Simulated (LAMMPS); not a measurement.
System: a symmetric tilt boundary about [1-10] in Ta (bcc), boundary plane (112) of one grain on (-1-12) of the other.

All values are model results, not measurements: classical force field (static), pair style eam/alloy, file CuTa.eam.alloy (LAMMPS).

* **boundary energy (lowest found)**: 0.272 J/m²
* **excess volume**: 0.01 Å
* **Σ**: 3
* **rotation about the axis**: 70.53 °
* **disorientation (full cubic symmetry)**: 60.00 °
* **largest excess energy of an atom**: 0.091 eV
* **lattice constant at 0 K**: 3.303 Å
* **cost**: about 13 core-seconds (a rough figure)

Potential: file CuTa.eam.alloy of the LAMMPS distribution; its header cites X. W. Zhou, R. A. Johnson,  H. N. G. Wadley, Phys. Rev. B, 69, 144113 (2004).
